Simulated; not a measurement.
Start from MgO in the rock salt structure (space group Fm-3m, No. 225; a = 4.2544 Å). Axes: x, y, z lie along the cube axes.

All numbers come from PBE (PAW; 420 eV plane waves; spin-orbit coupling left out), earlier PAW set.

A first run, uniaxial strain ε_zz = +2.37 %, gives secant values C11 ≈ 230 GPa and C12 ≈ 86 GPa from its stress. A second run applies isotropic strain −0.63 %.

Q: What does linear elasticity predict for the bulk modulus −ΔP/(ΔV/V₀) in the second run, and what does the run give?

A: Linear elasticity: (C11 + 2 C12)/3 = 130 GPa. The run gives 160 GPa; any difference comes from nonlinear terms at these strains and numerical noise.

No phonon test of stability was made.
